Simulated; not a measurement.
## Electron-phonon data for Ge2Sb2Te5 (P-3m1)

Consider the following.

```
CELL_PARAMETERS angstrom
      4.17437     0.00000     0.00000
     -2.08718     3.61511     0.00000
      0.00000     0.00000    16.92127
ATOMIC_POSITIONS crystal
  Ge 0.00000 0.00000 0.33893
  Ge 0.00000 0.00000 0.66107
  Sb 0.33333 0.66667 0.11738
  Sb 0.66667 0.33333 0.88262
  Te 0.00000 0.00000 0.00000
  Te 0.33333 0.66667 0.77978
  Te 0.66667 0.33333 0.22022
  Te 0.33333 0.66667 0.42180
  Te 0.66667 0.33333 0.57820
```

Computed with LDA, DFPT electron-phonon coupling, linearised Boltzmann equation (plane waves, PAW, scalar-relativistic). Geometry: relaxed with this functional, without spin-orbit coupling.

```
Property                                    Result
--------------------  ----------------------------
resistivity at 150 K  32 (x), 32 (y), 47 (z) μΩ·cm
```

A metal at this level (no band gap). The cell has the stacking with Ge layers next to the van der Waals gap; the one with Sb there is another ordering of the same compound, and these values don't carry over to it. Only scattering by harmonic phonons is included (no impurities, grain boundaries, electron-electron scattering or thermal expansion). Spin-orbit coupling is left out. Few carriers conduct, so the values hang on small band overlaps. The run warned that the eigensolver left some states short of its tolerance. Halving the electron mesh (24x24x8) moves the resistivity by up to 13 % at 150 K, but the Fermi surface isn't resolved: the density of states at the Fermi level is 0.27 per eV and spin on the full mesh and 1.93 on the halved one. The resistivity is thus a rough figure, not converged in the mesh. Smearing 0.20 eV; phonons on a 4x4x1 q mesh, which this run doesn't test.
